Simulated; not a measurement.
**LiNbO3, response to strain**

Base system: LiNbO3 (space group R3c, No. 161).

```xyz
10
Lattice="2.5949 1.4982 4.6715 -2.5949 1.4982 4.6715 0.0000 -2.9964 4.6715" Properties=species:S:1:pos:R:3 pbc="T T T"
Li     0.0000     0.0000     3.9344
Li     0.0000     0.0000    10.9417
Nb     0.0000     0.0000    14.0075
Nb     0.0000     0.0000     7.0003
O     -0.6422    -1.4587     5.5444
O      1.5844     0.1732     5.5444
O     -0.9421     1.2855     5.5444
O     -1.6528    -0.2127     7.8802
O      0.6422     1.5377     7.8802
O      1.0106    -1.3250     7.8802
```

Cartesian axes are those of the cell as printed.

Strains are applied to the cell and any free atomic positions relax.

All numbers come from PBE/PAW, spin-orbit coupling left out.

Candidates:
(a) uniaxial strain ε_xx = −3.00 %
(b) uniaxial strain ε_xx = −0.75 %
(c) uniaxial strain ε_xx = −2.25 %
(d) uniaxial strain ε_xx = −1.50 %

Notes on the quantities. energy relative to the base: free energy F.

Task: Order them by energy relative to the base, lowest first.

Result: (b) uniaxial strain ε_xx = −0.75 % (+0.4 meV/atom), (d) uniaxial strain ε_xx = −1.50 % (+1.5 meV/atom), (c) uniaxial strain ε_xx = −2.25 % (+3.3 meV/atom), (a) uniaxial strain ε_xx = −3.00 % (+6.0 meV/atom)

Whether these cells are dynamically stable was not tested.
